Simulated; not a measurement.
# Mg2Ge, response to strain

Take Mg₂Ge in the anti-fluorite structure (space group Fm-3m, No. 225) as the base.

```yaml
crystal:
  lattice:
    - [0.00000, 3.21058, 3.21058]
    - [3.21058, 0.00000, 3.21058]
    - [3.21058, 3.21058, 0.00000]
  atoms:
    - { symbol: Ge, position: [0.00000, 0.00000, 0.00000] }
    - { symbol: Mg, position: [0.25000, 0.25000, 0.25000] }
    - { symbol: Mg, position: [0.75000, 0.75000, 0.75000] }
```

Cartesian axes are those of the cell as printed.

Strains are applied to the cell and any free atomic positions relax; under biaxial strain the out-of-plane vector relaxes too.

Calculations: PBE (PAW; 420 eV plane waves; no SOC), earlier PAW set.

Notes on the quantities. energy relative to the base: free energy F.

```json
[
 {"variant": "base", "shortest interatomic distance": "2.780 Å", "energy relative to the base": "0 meV/atom", "band gap": "0.17 eV"},
 {"variant": "biaxial strain −1.75 %, plane normal [110], relaxed out of plane", "shortest interatomic distance": "2.736 Å", "energy relative to the base": "+5.2 meV/atom", "band gap": "zero"},
 {"variant": "isotropic strain −0.13 %", "shortest interatomic distance": "2.777 Å", "energy relative to the base": "+0.1 meV/atom", "band gap": "0.16 eV"},
 {"variant": "tensor shear ε_yz = +3.92 %", "shortest interatomic distance": "2.723 Å", "energy relative to the base": "+17 meV/atom", "band gap": "zero"}
]
```

The mesh was chosen for an insulator and is coarse for the gapless case. Stability against distortions was not tested. All final runs are without spin polarisation. A zero or small gap of Mg2Ge can be the functional's error rather than a property of the material.
